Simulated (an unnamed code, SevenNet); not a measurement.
## Al₄C₃ (R-3m, No. 166): properties by level of theory

```
level (code)    lattice constant a (Å)  lattice parameter c (Å)
--------------  ----------------------  -----------------------
SevenNet-l3i5                    3.353                   25.143
BLYP (unnamed code)                    3.370                   25.308
rVV10 (unnamed code)                   3.359                      [?]
HSE06 (unnamed code)                   3.332                   24.933
```

Q: What belongs in the gaps?

A: 
- rVV10 (unnamed code), lattice parameter c (Å): 25.194

The unnamed code's density-functional and Hartree–Fock values are scalar-relativistic unless marked +SOC, with PAW data made under PBE.

Static lattice: no zero-point or thermal effects.
